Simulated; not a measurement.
Base system: Ge in the diamond structure (space group Fd-3m, No. 227; a = 5.7001 Å).

Perturbation: cell and atoms relaxed at P = 1.5 GPa.

Levels (PAW): PBE-D3(BJ) (420 eV, spin-orbit coupling left out); HSE06+SOC (420 eV, with spin-orbit coupling).

The geometry is relaxed with PBE-D3(BJ).

| Item | Value |
|---|---|
| PBE-D3(BJ) band gap | under 0.05 eV |
| PBE-D3(BJ) valence-band top at Γ | 0.00, 0.00, 0.00 eV |

Question: Predict the band gap and valence-band top at Γ from HSE06+SOC.

Answer: The band gap goes from under 0.05 eV to 0.70 eV; the valence-band top at Γ (three highest Kramers pairs, from the VBM) goes from 0.00, 0.00, 0.00 eV to 0.00, 0.00, -0.32 eV. The threefold valence maximum splits by Δso ≈ 0.32 eV.

Single-point levels were not relaxed again; they use the geometry named. Differences between runs with and without spin-orbit coupling are approximate. No symmetry-breaking start was tried at 1.5 GPa, so stability there is untested. The base started in C2/m and relaxed to Fd-3m at this level. Whether a small gap is open or closed can change with the level of theory.
